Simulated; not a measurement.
Subject: the formation energy of MgB6 (Pm-3m) from the elements. Reaction: 6 B (R-3m) + Mg (hcp) → MgB6 (Pm-3m). Negative: the products are lower in energy. The value is per atom of the solid.

MgB6 (Pm-3m), 7 atoms in the cell; this is a structure built by hand that this text hasn't matched to a measured one, k-point mesh 8×8×8 on the run's own vectors.
```yaml
crystal:
  lattice:
    - [4.11077, 0.00000, 0.00000]
    - [0.00000, 4.11077, 0.00000]
    - [0.00000, 0.00000, 4.11077]
  atoms:
    - { symbol: Mg, position: [0.00000, 0.00000, 0.00000] }
    - { symbol: B, position: [0.20086, 0.50000, 0.50000] }
    - { symbol: B, position: [0.79914, 0.50000, 0.50000] }
    - { symbol: B, position: [0.50000, 0.20086, 0.50000] }
    - { symbol: B, position: [0.50000, 0.79914, 0.50000] }
    - { symbol: B, position: [0.50000, 0.50000, 0.20086] }
    - { symbol: B, position: [0.50000, 0.50000, 0.79914] }
```

B (R-3m), 12 atoms in the cell, k-point mesh 8×8×8 on the run's own vectors. Conventional cell: a = b = 4.8986 Å, c = 12.5463 Å, α = β = 90.00°, γ = 120.00°.

Mg (hcp, P6₃/mmc), 2 atoms in the cell, k-point mesh 24×24×12 on the run's own vectors. Conventional cell: a = b = 3.195 Å, c = 5.197 Å, α = β = 90.00°, γ = 120.00°.

Plane-wave PAW calculations with the program, its default PAW set, cutoff 500 eV. The structures are at rest with PBE; other levels are single points on them. Neutral cells; Fermi-Dirac smearing of at most 0.10 eV in the solids, energies taken to zero width. The lattices are those relaxed with PBE, so at other levels the solids can be strained. A dispersion term (D3(BJ), or D4 for r2SCAN) was computed beside these levels and is taken off wherever the name lacks it. No zero-point or thermal terms. Cells are local rest points, mostly with their start's symmetry.

Problem. What is the computed value (r2SCAN)?

Solution. -0.04 eV/atom, for 6 B (R-3m) + Mg (hcp) → MgB6 (Pm-3m).
